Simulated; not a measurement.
**A computed series for SrCoO3: alloy series**

The reference is SrCoO$_{3}$ in the cubic perovskite structure (space group Pm-3m, No. 221; a = 3.769 Å; ferromagnetic).

The other end (x = 1) is SrCuO3 in the cubic perovskite structure (space group Pm-3m, No. 221; a model cell, its experimental status unchecked): 11.13 Å³/atom, gap zero; this end may not be an ambient phase.

Cu replaces a fraction x of Co; each row is one arrangement (x, atoms in the cell, starting space group or random), fully relaxed.

The values are results of DFT with PBEsol, PAW potentials and a 420 eV plane-wave cutoff, no spin-orbit coupling, not measurements.

```csv
case,volume per atom,largest site moment
base,10.71 Å³,1.69 μB
"x(Cu) = 0.5, 10 atoms, Fm-3m",11.00 Å³,1.62 μB
"x(Cu) = 0.5, 10 atoms, P4/mmm (arrangement B)",10.97 Å³,1.71 μB
"x(Cu) = 0.5, 10 atoms, P4/mmm (arrangement A)",10.99 Å³,1.69 μB
```

These are small ordered cells, not random alloys; other orderings at the same x differ. Stability against distortions was not tested. No Hubbard U is applied and the magnetic state is the run's own (Sr2CoCuO6 ferromagnetic; SrCoO3 ferromagnetic; SrCuO3 not spin-polarised); small cells can't hold the antiferromagnetic order that many such compounds have, so gaps and moments can be off. Spin-polarised in the final run: Sr2CoCuO6 and base; the other runs are not. An odd electron count without spin: SrCuO3. Many cubic perovskites are stable only at high temperature; tilts and polar distortions were not tested.
